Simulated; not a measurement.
**(GaN)11/(VN)1 rock salt (001) superlattice on VN (GaN held in this type, which need not be the stable form)**

A (001) superlattice of 11 layers of GaN and 1 of VN (both in the rock salt type), in-plane lattice that of VN; the cell holds Ga11N12V1 (GaN held in this type, which need not be the stable form).

The numbers are results of PBE (plane waves to 420 eV, PAW), not measurements. Scalar-relativistic, without spin–orbit coupling; the runs are not spin-polarised. Its k-point mesh 13×13×2, Fermi–Dirac width 0.05 eV.

The period and the atoms were relaxed with the in-plane lattice fixed and the symmetry kept at P4/mmm, so a lower-energy structure of less symmetry isn't ruled out. The GaN layers buckle, most strongly next to VN and in opposite directions on its two sides, so they are no longer ideal rock salt. The period comes out as 27.93 Å, the in-plane lattice vector is 2.909 Å and the strain of bulk GaN held on this lattice, in plane and along the normal is -3.60 %, then +4.03 %.

```yaml
crystal:
  lattice:
    - [2.90946, 0.00000, 0.00000]
    - [0.00000, 2.90946, 0.00000]
    - [0.00000, 0.00000, 27.92617]
  atoms:
    - { symbol: Ga, position: [0.00000, 0.00000, 0.00528] }
    - { symbol: N, position: [0.50000, 0.50000, 0.99412] }
    - { symbol: Ga, position: [0.50000, 0.50000, 0.09019] }
    - { symbol: N, position: [0.00000, 0.00000, 0.07964] }
    - { symbol: Ga, position: [0.00000, 0.00000, 0.17423] }
    - { symbol: N, position: [0.50000, 0.50000, 0.16483] }
    - { symbol: Ga, position: [0.50000, 0.50000, 0.25715] }
    - { symbol: N, position: [0.00000, 0.00000, 0.25009] }
    - { symbol: Ga, position: [0.00000, 0.00000, 0.33849] }
    - { symbol: N, position: [0.50000, 0.50000, 0.33488] }
    - { symbol: Ga, position: [0.50000, 0.50000, 0.41857] }
    - { symbol: N, position: [0.00000, 0.00000, 0.41857] }
    - { symbol: Ga, position: [0.00000, 0.00000, 0.49864] }
    - { symbol: N, position: [0.50000, 0.50000, 0.50225] }
    - { symbol: Ga, position: [0.50000, 0.50000, 0.57998] }
    - { symbol: N, position: [0.00000, 0.00000, 0.58704] }
    - { symbol: Ga, position: [0.00000, 0.00000, 0.66290] }
    - { symbol: N, position: [0.50000, 0.50000, 0.67230] }
    - { symbol: Ga, position: [0.50000, 0.50000, 0.74694] }
    - { symbol: N, position: [0.00000, 0.00000, 0.75749] }
    - { symbol: Ga, position: [0.00000, 0.00000, 0.83185] }
    - { symbol: N, position: [0.50000, 0.50000, 0.84302] }
    - { symbol: V, position: [0.50000, 0.50000, 0.91857] }
    - { symbol: N, position: [0.00000, 0.00000, 0.91857] }
```
